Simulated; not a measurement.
Consider this model of molten Si$_{24}$O$_{47}$H$_{2}$. The frame is taken from the liquid, at a set temperature of 3500 K (mean kinetic temperature of the stretch 3531 K), run with the CHGNet potential and a short-range wall. O atoms were pushed apart under 1.9 Å during the dynamics, to hinder bonds among them. The volume is set by the preparation, not predicted. It is a model cell: composition and starting density were chosen by hand, and all elements were melted together. Formal charges leave 4 electrons over. The stretch lasted under a few ps.

```yaml
crystal:
  lattice:
    - [10.27644, 0.00000, 0.00000]
    - [0.00000, 10.27644, 0.00000]
    - [0.00000, 0.00000, 10.27644]
  atoms:
    - { symbol: Si, position: [0.79358, 0.50059, 0.96146] }
    - { symbol: Si, position: [0.98775, 0.51093, 0.83113] }
    - { symbol: Si, position: [0.77097, 0.12005, 0.36765] }
    - { symbol: Si, position: [0.31844, 0.93204, 0.61635] }
    - { symbol: Si, position: [0.65204, 0.47737, 0.21701] }
    - { symbol: Si, position: [0.40080, 0.18436, 0.45512] }
    - { symbol: Si, position: [0.54302, 0.19387, 0.26101] }
    - { symbol: Si, position: [0.78768, 0.87680, 0.66978] }
    - { symbol: Si, position: [0.22310, 0.45957, 0.43836] }
    - { symbol: Si, position: [0.37486, 0.95217, 0.91693] }
    - { symbol: Si, position: [0.10364, 0.85724, 0.02438] }
    - { symbol: Si, position: [0.45907, 0.74338, 0.02220] }
    - { symbol: Si, position: [0.58803, 0.64178, 0.76859] }
    - { symbol: Si, position: [0.75114, 0.23968, 0.86978] }
    - { symbol: Si, position: [0.18831, 0.39368, 0.97573] }
    - { symbol: Si, position: [0.67351, 0.88268, 0.43580] }
    - { symbol: Si, position: [0.45519, 0.69204, 0.51644] }
    - { symbol: Si, position: [0.23606, 0.61815, 0.18229] }
    - { symbol: Si, position: [0.98565, 0.46658, 0.60943] }
    - { symbol: Si, position: [0.46471, 0.20176, 0.97462] }
    - { symbol: Si, position: [0.88119, 0.38924, 0.35679] }
    - { symbol: Si, position: [0.64883, 0.16450, 0.63407] }
    - { symbol: Si, position: [0.07890, 0.91509, 0.73724] }
    - { symbol: Si, position: [0.03617, 0.11687, 0.94002] }
    - { symbol: O, position: [0.48600, 0.07196, 0.36692] }
    - { symbol: O, position: [0.39130, 0.83050, 0.52694] }
    - { symbol: O, position: [0.74070, 0.95654, 0.29427] }
    - { symbol: O, position: [0.18472, 0.46300, 0.83745] }
    - { symbol: O, position: [0.52949, 0.60273, 0.63959] }
    - { symbol: O, position: [0.19707, 0.54628, 0.31251] }
    - { symbol: O, position: [0.63202, 0.00526, 0.67784] }
    - { symbol: O, position: [0.96665, 0.35734, 0.74043] }
    - { symbol: O, position: [0.11190, 0.44766, 0.51972] }
    - { symbol: O, position: [0.99312, 0.61120, 0.69259] }
    - { symbol: O, position: [0.34035, 0.30322, 0.01207] }
    - { symbol: O, position: [0.91382, 0.94509, 0.69745] }
    - { symbol: O, position: [0.71785, 0.26150, 0.71368] }
    - { symbol: O, position: [0.93725, 0.57376, 0.97032] }
    - { symbol: O, position: [0.36405, 0.06092, 0.55675] }
    - { symbol: O, position: [0.83866, 0.10032, 0.96457] }
    - { symbol: O, position: [0.01672, 0.98127, 0.04617] }
    - { symbol: O, position: [0.81833, 0.83799, 0.52575] }
    - { symbol: O, position: [0.69846, 0.54860, 0.83640] }
    - { symbol: O, position: [0.53892, 0.36583, 0.23459] }
    - { symbol: O, position: [0.69894, 0.50705, 0.08760] }
    - { symbol: O, position: [0.17950, 0.51496, 0.07937] }
    - { symbol: O, position: [0.16457, 0.77711, 0.15351] }
    - { symbol: O, position: [0.86891, 0.41817, 0.53023] }
    - { symbol: O, position: [0.61069, 0.27751, 0.93569] }
    - { symbol: O, position: [0.41714, 0.68941, 0.15711] }
    - { symbol: O, position: [0.49852, 0.64855, 0.90520] }
    - { symbol: O, position: [0.71833, 0.79399, 0.78328] }
    - { symbol: O, position: [0.88327, 0.22366, 0.33609] }
    - { symbol: O, position: [0.49284, 0.13256, 0.11852] }
    - { symbol: O, position: [0.37954, 0.87028, 0.76862] }
    - { symbol: O, position: [0.40442, 0.09816, 0.86955] }
    - { symbol: O, position: [0.76436, 0.11983, 0.52372] }
    - { symbol: O, position: [0.58128, 0.76837, 0.42643] }
    - { symbol: O, position: [0.52283, 0.88582, 0.99121] }
    - { symbol: O, position: [0.82783, 0.33641, 0.95676] }
    - { symbol: O, position: [0.08216, 0.24944, 0.97789] }
    - { symbol: O, position: [0.54625, 0.22441, 0.53691] }
    - { symbol: O, position: [0.68161, 0.16345, 0.24170] }
    - { symbol: O, position: [0.07644, 0.79295, 0.85751] }
    - { symbol: O, position: [0.15491, 0.88327, 0.60530] }
    - { symbol: O, position: [0.28960, 0.88070, 0.03258] }
    - { symbol: O, position: [0.98059, 0.47939, 0.27804] }
    - { symbol: O, position: [0.72225, 0.43373, 0.35462] }
    - { symbol: O, position: [0.32738, 0.32665, 0.42257] }
    - { symbol: O, position: [0.08490, 0.06230, 0.80922] }
    - { symbol: O, position: [0.32603, 0.56928, 0.50065] }
    - { symbol: H, position: [0.06500, 0.47162, 0.25026] }
    - { symbol: H, position: [0.80635, 0.07008, 0.04846] }
```

Level of theory: PBE, scalar-relativistic without spin-orbit coupling (plane waves to 420 eV, PAW). Sampling: the zone centre alone; Fermi-Dirac width 0.1 eV; no spin polarisation.

Task: What static pressure (without the ions' kinetic part) does the frame have on this sampling and cutoff?

Result: 2.53 GPa

Task: Give the DFT forces beside those of the CHGNet potential, and the mean absolute difference of the components.

Result: 
| atom | Fx | Fy | Fz | Fx CHGNet | Fy CHGNet | Fz CHGNet |
|---|---|---|---|---|---|---|
| Si1 | -2.42 | -1.29 | -1.31 | -1.94 | -1.19 | -1.20 |
| Si2 | 4.40 | -0.95 | -2.55 | 4.43 | -1.27 | -2.10 |
| Si3 | -0.41 | -2.67 | -1.74 | -0.93 | -2.21 | -1.68 |
| Si4 | -0.85 | -3.52 | 2.92 | -0.54 | -3.22 | 2.72 |
| Si5 | -5.54 | -2.15 | 9.52 | -3.82 | -3.22 | 8.25 |
| Si6 | 2.87 | -0.64 | 2.23 | 2.90 | -1.42 | 3.16 |
| Si7 | -6.79 | 1.42 | -2.78 | -5.14 | 0.74 | -3.20 |
| Si8 | -5.67 | 0.38 | 1.89 | -5.98 | 0.67 | 2.16 |
| Si9 | 12.81 | 1.43 | -3.15 | 12.46 | 1.62 | -3.03 |
| Si10 | 3.56 | -2.75 | -1.29 | 3.85 | -2.67 | -0.61 |
| Si11 | 3.42 | -3.46 | -1.00 | 4.10 | -3.21 | -0.74 |
| Si12 | 0.96 | 2.17 | -0.94 | 0.89 | 3.03 | -1.60 |
| Si13 | 4.77 | 3.31 | 6.45 | 4.77 | 3.38 | 6.73 |
| Si14 | -1.89 | -2.10 | 0.94 | -2.02 | -1.51 | 0.77 |
| Si15 | 3.43 | -3.52 | 0.05 | 3.80 | -3.67 | 0.01 |
| Si16 | 5.14 | 3.74 | -1.27 | 5.87 | 3.02 | -0.53 |
| Si17 | -0.51 | -3.43 | -1.13 | -1.26 | -3.68 | -0.73 |
| Si18 | 1.06 | 4.73 | -1.98 | 0.36 | 4.76 | -1.86 |
| Si19 | 0.30 | -0.50 | 2.89 | 0.36 | -0.26 | 3.20 |
| Si20 | 0.05 | 2.69 | 3.05 | 0.14 | 2.44 | 2.86 |
| Si21 | -2.96 | -1.67 | 3.49 | -2.92 | -1.65 | 3.42 |
| Si22 | -1.80 | -8.76 | -5.88 | -2.13 | -8.95 | -5.55 |
| Si23 | -5.10 | -0.96 | 1.78 | -5.59 | -0.41 | 1.55 |
| Si24 | -4.62 | -4.26 | 2.88 | -4.95 | -4.57 | 3.10 |
| O25 | -0.58 | 2.20 | -1.80 | -0.96 | 3.72 | -2.93 |
| O26 | -0.85 | -1.04 | -0.28 | -1.17 | -1.07 | 0.00 |
| O27 | 0.64 | -0.13 | 4.09 | 0.33 | -0.62 | 4.33 |
| O28 | -2.53 | 0.78 | -0.17 | -2.74 | 0.68 | -0.25 |
| O29 | -1.77 | 0.74 | -4.05 | -1.81 | 0.80 | -4.18 |
| O30 | 0.03 | 0.17 | -1.03 | 0.35 | 0.25 | -1.50 |
| O31 | 1.14 | 0.76 | 0.35 | 1.52 | 0.43 | -0.12 |
| O32 | 0.96 | 3.98 | 0.22 | 0.69 | 3.96 | 0.61 |
| O33 | -6.94 | -1.62 | 5.22 | -6.72 | -1.64 | 5.40 |
| O34 | -0.39 | -2.98 | 0.70 | -0.41 | -2.86 | 0.21 |
| O35 | -1.59 | 1.50 | -1.36 | -1.70 | 1.64 | -1.26 |
| O36 | 6.68 | 1.73 | 2.82 | 7.00 | 1.82 | 3.17 |
| O37 | 3.94 | 4.36 | 5.84 | 3.96 | 4.10 | 5.85 |
| O38 | -0.64 | 0.12 | 0.00 | -1.31 | -0.76 | -0.65 |
| O39 | -1.92 | 3.77 | 0.23 | -2.48 | 3.73 | 0.72 |
| O40 | 0.40 | 1.82 | -3.42 | 0.37 | 1.77 | -3.60 |
| O41 | 0.87 | 2.32 | -0.13 | 0.99 | 2.20 | -0.37 |
| O42 | -2.99 | -1.10 | -3.87 | -3.55 | -1.21 | -4.49 |
| O43 | 1.67 | -1.56 | 0.53 | 2.17 | -1.92 | 0.65 |
| O44 | -1.47 | -1.26 | -0.41 | -1.76 | -1.60 | -0.07 |
| O45 | 3.83 | 2.19 | -7.35 | 3.07 | 2.11 | -5.96 |
| O46 | 0.07 | -0.95 | -0.31 | 0.14 | -0.82 | 0.09 |
| O47 | -2.25 | -4.42 | 1.61 | -2.87 | -4.62 | 1.49 |
| O48 | -1.06 | -0.60 | -4.65 | -1.12 | -0.47 | -4.85 |
| O49 | -3.38 | -2.13 | -0.08 | -3.66 | -2.33 | -0.11 |
| O50 | -2.58 | -2.52 | 1.93 | -2.36 | -2.83 | 1.89 |
| O51 | -0.77 | -0.37 | -1.11 | -1.25 | -0.27 | -1.00 |
| O52 | -2.04 | -2.93 | -0.90 | -1.80 | -2.81 | -1.10 |
| O53 | 2.91 | 3.04 | -0.19 | 3.12 | 3.14 | -0.40 |
| O54 | -1.35 | 0.49 | -1.71 | -1.70 | 0.50 | -1.47 |
| O55 | -2.08 | 2.27 | -0.29 | -2.35 | 2.25 | -0.53 |
| O56 | 0.11 | 0.74 | 0.30 | -0.07 | 0.57 | 0.42 |
| O57 | 0.48 | 0.38 | -1.39 | 0.45 | 0.13 | -1.68 |
| O58 | -3.38 | -5.69 | 0.02 | -2.64 | -5.09 | -0.31 |
| O59 | -1.75 | 0.11 | -0.67 | -1.89 | -0.03 | -0.47 |
| O60 | 2.06 | 4.62 | 0.91 | 2.39 | 5.08 | 0.74 |
| O61 | 2.44 | 5.41 | 1.99 | 2.47 | 5.61 | 1.91 |
| O62 | -3.26 | 1.92 | -0.29 | -3.01 | 2.31 | -0.42 |
| O63 | 6.92 | 0.13 | 0.46 | 6.36 | 0.60 | 0.84 |
| O64 | 1.08 | 2.90 | 1.49 | 1.31 | 3.16 | 1.68 |
| O65 | 2.22 | 1.42 | 0.28 | 2.51 | 1.36 | 0.54 |
| O66 | -0.99 | 2.23 | -3.49 | -0.62 | 2.14 | -4.33 |
| O67 | -4.72 | -0.35 | 0.74 | -4.99 | -0.25 | 0.95 |
| O68 | 3.06 | 0.49 | -1.68 | 2.40 | 1.14 | -2.02 |
| O69 | -1.79 | -0.73 | 0.42 | -1.60 | -0.85 | -0.04 |
| O70 | 2.15 | -1.12 | -2.58 | 2.14 | -1.41 | -2.43 |
| O71 | 2.86 | 2.22 | 0.62 | 3.15 | 2.31 | 0.59 |
| H72 | 2.65 | -0.48 | -0.98 | 3.01 | -0.62 | -1.08 |
| H73 | -0.28 | -0.03 | 0.34 | -0.05 | 0.00 | 0.42 |
(forces in eV/Å)
Mean absolute difference 0.309 eV/Å against an r.m.s. DFT component of 2.88 eV/Å.
